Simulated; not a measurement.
## ZrSe2: alloy series

The parent structure is ZrSe2 in the CdI2 type structure (space group P-3m1, No. 164).

Space group P-3m1 (No. 164); a = b = 3.735 Å, c = 6.032 Å, α = β = 90.00°, γ = 120.00°

| atom | site | symmetry | x | y | z |
|---|---|---|---|---|---|
| Zr | 1a | -3m. | 0.0000 | 0.0000 | 0.0000 |
| Se | 2d | 3m. | 0.3333 | 0.6667 | 0.2651 |

The other end (x = 1) is hypothetical ZrO$_{2}$ in the CdI2 type structure (space group P-3m1, No. 164): 14.14 Å³/atom, gap 3.97 eV.

O replaces a fraction x of Se; each row is one arrangement (x, atoms in the cell, starting space group or random), fully relaxed.

Calculations: plane-wave PAW DFT at the PBE-D3(BJ) level (unnamed code 420 eV), no SOC.

Q: Only one of these has no band gap. Which?
A. x(O) = 0.25, 6 atoms, P3m1
B. x(O) = 0.5, 3 atoms, P3m1
C. x(O) = 0.25, 6 atoms, Cm
D. x(O) = 0.5, 6 atoms, C2/m

A: A, x(O) = 0.25, 6 atoms, P3m1. Computed: x(O) = 0.25, 6 atoms, P3m1: zero; x(O) = 0.5, 6 atoms, C2/m: 1.14 eV; x(O) = 0.5, 3 atoms, P3m1: 0.54 eV; x(O) = 0.25, 6 atoms, Cm: 0.23 eV

These are small ordered cells, not random alloys; other orderings at the same x differ. The C2/m cell at x = 0.5 left the CdI2 type as it relaxed (each Zr ends with three O and four Se neighbours instead of six in an octahedron), so its gap reflects a change of structure as well as of ordering. No symmetry-breaking start was tried, so stability is untested. All cells were run without spin polarisation. A zero or small gap at this level can be the functional's error rather than a property of the material.
